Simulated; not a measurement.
# LiF, response to strain

Consider LiF in the rock salt structure (space group Fm-3m, No. 225).

```
CELL_PARAMETERS angstrom
      0.00000     2.03401     2.03401
      2.03401     0.00000     2.03401
      2.03401     2.03401     0.00000
ATOMIC_POSITIONS crystal
  Li 0.00000 0.00000 0.00000
  F  0.50000 0.50000 0.50000
```

Cartesian axes are those of the cell as printed.

Strains are applied to the cell and any free atomic positions relax.

Level of theory: PBE, scalar-relativistic without spin-orbit coupling.

Notes on the quantities. energy relative to the base: free energy F; pressure: mean of the normal stresses, compression positive.

```
variant                        band gap  energy relative to the base  pressure
---------------------------  ----------  ---------------------------  --------
base                            8.83 eV                   0 meV/atom  0.00 GPa
tensor shear ε_xy = +0.86 %     8.78 eV                   (withheld)  0.01 GPa
tensor shear ε_xy = +2.00 %     8.72 eV                +2.5 meV/atom  0.04 GPa
tensor shear ε_xy = +1.43 %     8.75 eV                +1.3 meV/atom  0.02 GPa
tensor shear ε_xy = +0.57 %     8.80 eV                +0.2 meV/atom  0.00 GPa
tensor shear ε_xy = +0.29 %  (withheld)                 0.0 meV/atom  0.00 GPa
tensor shear ε_xy = +1.71 %     8.74 eV                   (withheld)  0.03 GPa
tensor shear ε_xy = +1.14 %     8.77 eV                +0.8 meV/atom  0.01 GPa
```

Complete the table.


- tensor shear ε_xy = +0.86 %, energy relative to the base: +0.5 meV/atom
- tensor shear ε_xy = +0.29 %, band gap: 8.81 eV
- tensor shear ε_xy = +1.71 %, energy relative to the base: +1.9 meV/atom

Stability against distortions was not tested.
